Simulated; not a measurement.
1T (CdI2-type) MgBr2 was calculated with PBE-D4 (PAW).

Q: What does this level give for the interlayer binding energy and layer repeat distance?

A: 
- interlayer binding energy: 10.7 meV/Å²
- layer repeat distance: 6.324 Å

The computed numbers hold no vibrational or temperature effects.

The program is a first-principles code.
